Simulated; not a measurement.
Consider a 48-atom cell of (Hf,Zr)O2 started in the polar orthorhombic (Pca2_1) structure, site fractions Hf 0.625, Zr 0.375, short-range order -0.27 among the nearest mixed sites (0 is random, a negative value favours unlike neighbours), space group P1 at the end. Its start:

```yaml
crystal:
  lattice:
    - [5.29721, -0.00047, -0.00097]
    - [-0.00090, 10.15069, 0.00398]
    - [-0.00187, 0.00401, 10.21257]
  atoms:
    - { symbol: Hf, position: [0.53251, 0.36499, 0.13067] }
    - { symbol: Hf, position: [0.53253, 0.36635, 0.62931] }
    - { symbol: Hf, position: [0.53291, 0.86686, 0.13062] }
    - { symbol: Hf, position: [0.53246, 0.86666, 0.63008] }
    - { symbol: Hf, position: [0.96794, 0.36618, 0.38110] }
    - { symbol: Zr, position: [0.96996, 0.36609, 0.87924] }
    - { symbol: Hf, position: [0.96858, 0.86688, 0.38117] }
    - { symbol: Hf, position: [0.96851, 0.86679, 0.88066] }
    - { symbol: Zr, position: [0.47009, 0.13233, 0.37960] }
    - { symbol: Zr, position: [0.47023, 0.13131, 0.88002] }
    - { symbol: Zr, position: [0.47015, 0.63221, 0.38010] }
    - { symbol: Zr, position: [0.46984, 0.63364, 0.87811] }
    - { symbol: Hf, position: [0.03248, 0.13275, 0.13064] }
    - { symbol: Hf, position: [0.03270, 0.13311, 0.62965] }
    - { symbol: Zr, position: [0.03192, 0.63286, 0.12923] }
    - { symbol: Hf, position: [0.03179, 0.63423, 0.62910] }
    - { symbol: O, position: [0.86210, 0.46590, 0.05779] }
    - { symbol: O, position: [0.86314, 0.46880, 0.55596] }
    - { symbol: O, position: [0.86353, 0.96830, 0.05566] }
    - { symbol: O, position: [0.86268, 0.96923, 0.55572] }
    - { symbol: O, position: [0.63531, 0.46425, 0.30661] }
    - { symbol: O, position: [0.63114, 0.46427, 0.80533] }
    - { symbol: O, position: [0.63584, 0.96501, 0.30656] }
    - { symbol: O, position: [0.63427, 0.96332, 0.80672] }
    - { symbol: O, position: [0.13167, 0.03300, 0.30729] }
    - { symbol: O, position: [0.13076, 0.03310, 0.80694] }
    - { symbol: O, position: [0.13342, 0.53239, 0.30946] }
    - { symbol: O, position: [0.13011, 0.53599, 0.80703] }
    - { symbol: O, position: [0.36365, 0.03225, 0.06036] }
    - { symbol: O, position: [0.36379, 0.03265, 0.55942] }
    - { symbol: O, position: [0.36675, 0.53137, 0.05778] }
    - { symbol: O, position: [0.36411, 0.53345, 0.56076] }
    - { symbol: O, position: [0.26893, 0.26821, 0.25423] }
    - { symbol: O, position: [0.27138, 0.26742, 0.75305] }
    - { symbol: O, position: [0.27127, 0.76942, 0.25463] }
    - { symbol: O, position: [0.26856, 0.76945, 0.75284] }
    - { symbol: O, position: [0.23101, 0.26667, 0.00627] }
    - { symbol: O, position: [0.22835, 0.26872, 0.50535] }
    - { symbol: O, position: [0.23207, 0.77003, 0.00403] }
    - { symbol: O, position: [0.22822, 0.76889, 0.50501] }
    - { symbol: O, position: [0.73075, 0.23165, 0.00617] }
    - { symbol: O, position: [0.73177, 0.23406, 0.50484] }
    - { symbol: O, position: [0.73069, 0.73419, 0.00481] }
    - { symbol: O, position: [0.73153, 0.73420, 0.50584] }
    - { symbol: O, position: [0.77325, 0.23267, 0.25422] }
    - { symbol: O, position: [0.77057, 0.23102, 0.75273] }
    - { symbol: O, position: [0.77173, 0.73392, 0.25536] }
    - { symbol: O, position: [0.77301, 0.73297, 0.75394] }
```

The mixing enthalpy is taken against the end members in the polar orthorhombic (Pca2_1) type (which need not be the stable form of every end member), relaxed in the same cell and mesh.

Method: PBE (plane waves to 420 eV, PAW). Spin–orbit coupling is left out; PBE gaps are too small against experiment. Its k-point mesh 4×2×2, Fermi–Dirac width 0.01 eV.

| end member | weight | volume per atom (Å³) | PBE gap (eV) |
|---|---|---|---|
| HfO2 | 0.625 | 11.40 | 4.41 |
| ZrO2 | 0.375 | 11.60 | 3.86 |

Task: Predict the alloy's volume, bond lengths, mixing enthalpy and gap.

Result: 
| Quantity | Value |
|---|---|
| volume per atom | 11.48 Å³ |
| Hf–O bonds | 2.167 Å on average, from 2.043 to 2.290 (70) |
| O–Zr bonds | 2.178 Å on average, from 2.043 to 2.296 (42) |
| mixing enthalpy per site of the mixed sublattice | 1 meV |
| departure of the mean lattice parameter from Vegard's line | under 0.15 %, inside the noise of the relaxations |
| PBE gap over the mesh and listed points off it | 4.03 eV |
